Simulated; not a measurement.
Worked calculations on one periodic cell of amorphous gallium oxide (Ga28O42): Ga28O42, 70 atoms, volume 910.1 Å³, made by a melt-quench on the CHGNet potential and relaxed with DFT. O atoms were pushed apart under 1.9 Å during the dynamics, to hinder bonds among them. It is a model cell: composition and starting density were chosen by hand, and all elements were melted together. The numbers are results of PBE, scalar-relativistic without spin-orbit coupling (plane waves to 420 eV, PAW), not measurements. Sampling: a 2×2×2 Γ-centred mesh; Fermi-Dirac width 0.02 eV; no spin polarisation. Its volume was relaxed, its shape was free, and it stands at a mean pressure of 0.1 GPa with stress components up to 0.1 GPa; the relaxation ran on the zone centre alone. Its density went from a set 4.73 to 4.79 g/cm³. The cell is small and was quenched far faster than a real film, so it is one sample of the glass.

Total energies at the same level (extrapolated to zero smearing): the glass cell -129771.138 eV at 0.1 GPa; beta Ga2O3, relaxed, -18540.1190 eV for 10 atoms.

Question: How much energy would crystallisation to that phase release at 0 K?

Answer: Per atom: -129771.138/70 − (-18540.1190/10) = -1853.8734 − (-1854.0119) = +0.1385 eV. A formula unit has 5 atoms, so this is 5 × 0.1385 = 0.693 eV, or 67 kJ/mol (1 eV = 96.485 kJ/mol). Read it as an upper bound for a slowly cooled glass; no measured value is set beside it.

Question: Count formal charges (Ga +3, O -2). What does the count lead one to expect at the Fermi level, and what does the calculation give?

Answer: 28 × (+3) + 42 × (-2) = 0. The charges balance, so the anion-derived valence states can be full and a gap can open. On this mesh the highest filled and lowest empty level lie 1.75 eV apart, the PBE gap of this cell, with a localised state at one edge or both.

The cell was scaled and its atoms relaxed again at each volume (the zone centre alone): 882.8 Å³, 2.21 GPa; 910.1 Å³, 0.00 GPa; 937.4 Å³, -1.95 GPa.

Question: Estimate the bulk modulus over this range from B = −dP/d ln V.

Answer: Between the ends: −(-1.95 − 2.21) / ln(937.4/882.8) = 69 GPa, a mean over the range at 0 K with the atoms relaxed.
